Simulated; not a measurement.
Consider Li vacancy in LiTaO3 (R3c), charge state -1. The step: a nearby Li atom hops onto the vacant site; the atom moves 3.81 Å along (0.34, -0.33, 0.17) of the unit cell; the moving atom starts with neighbours 2 O at 2.08, O at 2.09, O at 2.22, O at 2.29, O at 2.30 Å and ends with O at 2.04, 2 O at 2.07, O at 2.25, O at 2.29, O at 2.31 Å. A PBE band (plane-wave PAW, the Γ point alone, 120 host sites, 74 SCF runs with any check of the saddle's order, static, no finite-size correction) gives a forward barrier of 1.14 eV. The check of the saddle point's order was inconclusive. The charge state is imposed; whether it is stable for some Fermi level was not computed. Forms of the defect that were not tried may lie lower.

Single points at the band's start and saddle point can refine it. Rough cost of one point, in units of the band's mean SCF on the same machine:

```json
[
 {"Level": "PBE, a 2×2×2 k-point mesh shifted by half a step along c", "Cost of one point": "about 8"},
 {"Level": "r2SCAN at 500 eV, the Γ point alone", "Cost of one point": "about 3"}
]
```

**Question.** Which of these move the barrier by more than 0.1 eV, and how far does each move it?

**Answer.** Not one does. PBE, a 2×2×2 k-point mesh shifted by half a step along c: -0.01 eV; r2SCAN at 500 eV, the Γ point alone: 0.00 eV. Each functional is compared with PBE at the same k-points.

The program is a quantum-chemistry and plane-wave code.
